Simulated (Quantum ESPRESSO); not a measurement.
Quantum ESPRESSO run on a (001) slab of ZrB2 (cut from a parent of space group no. 191; 6 atoms in the cell): self-consistent single point.

Computed with PBE, PseudoDojo standard norm-conserving (PBE) pseudopotentials (plane waves; Quantum ESPRESSO).

The change in words: lattice scaled in the plane by 0.98. Reference geometry:
```
CELL_PARAMETERS angstrom
      3.17000     0.00000     0.00000
     -1.58500     2.74530     0.00000
      0.00000     0.00000    17.29500
ATOMIC_POSITIONS crystal
  Zr 0.00000 0.00000 0.44897
  Zr 0.00000 0.00000 0.65308
  B  0.66667 0.33333 0.34692
  B  0.33333 0.66667 0.34692
  B  0.66667 0.33333 0.55103
  B  0.33333 0.66667 0.55103
```

Reference input (self-consistent single point, DFT, PBE, plane waves, PseudoDojo standard norm-conserving (PBE) pseudopotentials): ecutwfc = 80 Ry; occupations = smearing; smearing = fermi-dirac; degauss = 0.0073499 Ry; potentials = {Zr: Zr.upf, B: B.upf}; K_POINTS = automatic 10 10 1 0 0 0; conv_thr = 1e-11 Ry; mixing_beta = 0.4. This run's input differs from it in these lines:

```diff
@@ -9,4 +9,4 @@
  ibrav = 4,
- celldm(1) = 5.9904323279,
- celldm(3) = 5.455835495118,
+ celldm(1) = 5.8706237031,
+ celldm(3) = 5.567179055958,
  nat = 6,
@@ -28,6 +28,6 @@
 Zr    0.0000000000    0.0000000000   11.2950013050
-B     1.5850001357    0.9151002550    5.9999986950
-B     0.0000000000    1.8302005100    5.9999986950
-B     1.5850001357    0.9151002550    9.5299946700
-B     0.0000000000    1.8302005100    9.5299946700
+B     1.5533001387    0.8967982532    5.9999986950
+B     0.0000000000    1.7935965065    5.9999986950
+B     1.5533001387    0.8967982532    9.5299946700
+B     0.0000000000    1.7935965065    9.5299946700
 K_POINTS {automatic}
```

Output, abridged:

```
     Self-consistent Calculation

     iteration #  1     ecut=    80.00 Ry     beta= 0.40

     negative rho (up, down):  4.202E-07 0.000E+00

     total energy              =    -224.02614429 Ry
     estimated scf accuracy    <       4.16647884 Ry

     iteration #  2     ecut=    80.00 Ry     beta= 0.40

     negative rho (up, down):  6.962E-08 0.000E+00

     total energy              =    -217.46480908 Ry
     estimated scf accuracy    <     259.56940135 Ry

     iteration #  3     ecut=    80.00 Ry     beta= 0.40

     total energy              =    -226.06927071 Ry
     estimated scf accuracy    <       0.90849569 Ry

   [... 19 blocks of this kind left out ...]

     iteration # 23     ecut=    80.00 Ry     beta= 0.40

     total energy              =    -226.14844781 Ry
     estimated scf accuracy    <          1.4E-11 Ry

     iteration # 24     ecut=    80.00 Ry     beta= 0.40
     End of self-consistent calculation

     the Fermi energy is     3.6236 ev

!    total energy              =    -226.14844781 Ry
     estimated scf accuracy    <          6.6E-13 Ry
     smearing contrib. (-TS)   =      -0.01070551 Ry
     internal energy E=F+TS    =    -226.13774230 Ry

     convergence has been achieved in  24 iterations

     Forces acting on atoms (cartesian axes, Ry/au):

     atom    1 type  1   force =     0.00000000    0.00000000   -0.03544135
     atom    2 type  1   force =    -0.00000000   -0.00000000   -0.01512889
     atom    3 type  2   force =     0.00000000    0.00000000    0.01134721
     atom    4 type  2   force =     0.00000000   -0.00000000    0.01134721
     atom    5 type  2   force =     0.00000000   -0.00000000    0.01393791
     atom    6 type  2   force =    -0.00000000    0.00000000    0.01393791

     Total force =     0.046163     Total SCF correction =     0.000003

          total   stress  (Ry/bohr**3)                   (kbar)     P=       11.86
   0.00016463   0.00000000   0.00000000           24.22        0.00        0.00
   0.00000000   0.00016463   0.00000000            0.00       24.22        0.00
  -0.00000000  -0.00000000  -0.00008739           -0.00       -0.00      -12.86

   JOB DONE.
```

The run converged in 24 iterations. Against the reference run the free energy falls by 1.0 meV/atom and the largest force goes from 0.978 to 0.911 eV/Å.

The starting cell has typed, rounded lattice constants, without a prior relaxation at this level. The slab is cut from that crystal, and its faces are unrelaxed. For this run, on top of that: lattice scaled in the plane by 0.98. Spin polarisation is off, though cut faces can carry moments; the slab shows no gap. The two faces of this cut differ, and no dipole correction was used.

Cost on one core of a shared machine: roughly 3 min.
